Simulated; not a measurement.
# Effect of uniaxial strain ε_zz = +2.50 % on K

Base system: K in the bcc (W type) structure (space group Im-3m, No. 229; a = 5.288 Å; relaxed with 0.1 eV smearing). Axes: x, y, z lie along the cube axes.

Modification: the cell is stretched by 2.50 % along z with no lateral relaxation, atoms relaxed at fixed cell.

Method: plane-wave PAW DFT at the PBE level (unnamed code 420 eV), no spin-orbit coupling. Γ-centred 18×18×18 mesh, Fermi–Dirac width 0.1 eV.

The volume per atom grows by 1.85 Å³ (73.94 Å³ → 75.79 Å³) and the space group changes from Im-3m (No. 229) to I4/mmm (No. 139). The energy grows by 0.5 meV/atom and the pressure (mean of the normal stresses, compression positive) stays essentially unchanged (0.0 GPa against -0.1 GPa). The band gap remains zero and the stress (xx, yy, zz, yz, xz, xy; compression positive) comes out as (-0.1, -0.1, -0.1, 0.0, 0.0, 0.0) GPa.

Final structure:

```xyz
1
Lattice="-2.6440 2.6440 2.7101 2.6440 -2.6440 2.7101 2.6440 2.6440 -2.7101" Properties=species:S:1:pos:R:3 pbc="T T T"
K      0.0000     0.0000     0.0000
```

Stability against distortions was not tested.
